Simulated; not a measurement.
## Pressure series in PbS

Start from PbS in the rock salt structure (space group Fm-3m, No. 225).

```
CELL_PARAMETERS angstrom
      0.00000     2.95141     2.95141
      2.95141     0.00000     2.95141
      2.95141     2.95141     0.00000
ATOMIC_POSITIONS crystal
  S  0.00000 0.00000 0.00000
  Pb 0.50000 0.50000 0.50000
```

Cell and atoms are relaxed at each pressure.

Level of theory: Kohn–Sham DFT with the PBEsol functional, run with PAW and 420 eV plane waves, spin-orbit coupling left out, earlier PAW set.

| variant | band gap | lattice parameter a |
|---|---|---|
| base | 0.20 eV | 11.155 bohr |
| pressure −2 GPa | 0.33 eV | 11.291 bohr |
| pressure −1 GPa | 0.27 eV | 11.220 bohr |
| pressure 0.3 GPa | 0.18 eV | 11.136 bohr |
| pressure 0.7 GPa | 0.16 eV | 11.112 bohr |
| pressure 1.5 GPa | 0.11 eV | 11.067 bohr |
| pressure 3 GPa | zero | 10.986 bohr |

Spin-orbit coupling, missing from the scalar runs, can matter with Pb. Load acts through the strain it causes; cell and atoms are relaxed under it. No phonon test of stability was made. The final runs are not spin-polarised. Gaps under 0.05 eV, about the width of the smearing, are given as zero. The zero or small gap of PbS can change with the level of theory.
